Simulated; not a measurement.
Base system: K in the bcc (W type) structure (space group Im-3m, No. 229; relaxed with 0.1 eV smearing).

```
K
1.0
   -2.64404     2.64404     2.64404
    2.64404    -2.64404     2.64404
    2.64404     2.64404    -2.64404
K
1
Direct
  0.00000   0.00000   0.00000
```

Cartesian axes are those of the cell as printed.

Calculations: PBE, no spin-orbit coupling.

Strains are applied to the cell and any free atomic positions relax; under biaxial strain the out-of-plane vector relaxes too.

One change was made to it. Results:

The volume per atom rises by 0.68 Å³ (73.94 Å³ → 74.62 Å³); the energy grows by 0.4 meV/atom.

**Question.** Which of these changes matches the shifts?
A) biaxial strain +2.00 %, plane normal [001], relaxed out of plane
B) biaxial strain −2.00 %, plane normal [001], relaxed out of plane
C) biaxial strain +1.50 %, plane normal [001], relaxed out of plane
D) biaxial strain −0.50 %, plane normal [001], relaxed out of plane

**Answer.** A, biaxial strain +2.00 %, plane normal [001], relaxed out of plane. For comparison, the volume per atom in the other runs: biaxial strain +1.50 %, plane normal [001], relaxed out of plane gives 74.40 Å³; biaxial strain −0.50 %, plane normal [001], relaxed out of plane gives 73.83 Å³; biaxial strain −2.00 %, plane normal [001], relaxed out of plane gives 73.68 Å³.

Whether these cells are dynamically stable was not tested.
